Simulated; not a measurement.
Take GaN in the zinc blende structure (space group F-43m, No. 216) as the base.

```
GaN
1.0
    0.00000     2.24904     2.24904
    2.24904     0.00000     2.24904
    2.24904     2.24904     0.00000
N Ga
1 1
Direct
  0.75000   0.75000   0.75000
  0.00000   0.00000   0.00000
```

Levels (PAW): PBEsol (420 eV, no spin-orbit coupling); HSE06 (420 eV, without spin-orbit coupling).

Its gap is 1.70 eV with PBEsol and 3.00 eV with HSE06.

It is then changed as follows: every Ga is replaced by Al, then cell and atoms are relaxed.

With PBEsol the gap becomes 3.19 eV.

Q: If the HSE06 correction stayed the same, what would the HSE06 gap be, and what does the HSE06 run give?

A: A rigid correction of +1.30 eV gives 4.49 eV. The HSE06 run gives 4.55 eV, so the correction itself changes by +0.06 eV.

Single points use the geometry relaxed with PBEsol. HSE06 gaps are upper bounds (no full band path). No phonon test of stability was made. This is not the structure that AlN has at room temperature and ambient pressure. This is not the structure that GaN has at room temperature and ambient pressure.
